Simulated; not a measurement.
**CaS under a change: biaxial strain −2.50 %, plane normal [111], relaxed out of plane**

Consider CaS in the rock salt structure (space group Fm-3m, No. 225; a = 5.712 Å). Axes: x, y, z lie along the cube axes.

Modification: biaxial strain −2.50 %, plane normal [111], relaxed out of plane (Cartesian); in-plane vectors clamped, the third vector and the atoms free.

Level of theory: DFT with PBE, PAW potentials and a 420 eV plane-wave cutoff, scalar-relativistic without spin-orbit coupling. Γ-centred 10×10×10 mesh, Fermi–Dirac width 0.05 eV.

The volume per atom decreases by 0.78 Å³ to 22.52 Å³ and the space group becomes R-3m (No. 166) (base: Fm-3m (No. 225)). The shortest interatomic distance drops by 0.031 Å to 2.825 Å and the energy rises by 11 meV/atom. The pressure (mean of the normal stresses, compression positive) increases by 2.04 GPa, from -0.01 GPa to 2.03 GPa and the band gap shrinks by 0.16 eV, from 2.38 eV to 2.22 eV. The gap character comes out as indirect, Γ → F and the smallest direct gap drops by 0.166 eV (3.18 eV → 3.02 eV). The electron mass becomes 1.4 mₑ along k, 0.30 mₑ across (at X) (base: 1.4 mₑ along k, 0.31 mₑ across (at X)) and the valence-band top at Γ (three highest levels, from the VBM) goes from 0.00, 0.00, 0.00 eV to 0.00, 0.00, -0.23 eV. The out-of-plane strain amounts to +1.69 % and the ratio −ε⊥/ε∥ is 0.68. The mean in-plane stress (compression positive) amounts to +3.0 GPa.

Final structure (turned so that z lies along the plane normal):

```xyz
2
Lattice="3.9380 0.0000 0.0000 1.9690 3.4104 0.0000 1.9690 -1.1368 3.3535" Properties=species:S:1:pos:R:3 pbc="T T T"
Ca     0.0000     0.0000     0.0000
S      1.9690     1.1368     1.6768
```

Effective masses come from finite differences of ±0.01 Å⁻¹. Along k means along the line from Γ to the band edge. Whether these cells are dynamically stable was not tested. Labels are those of the standard path for the cell's own space group.
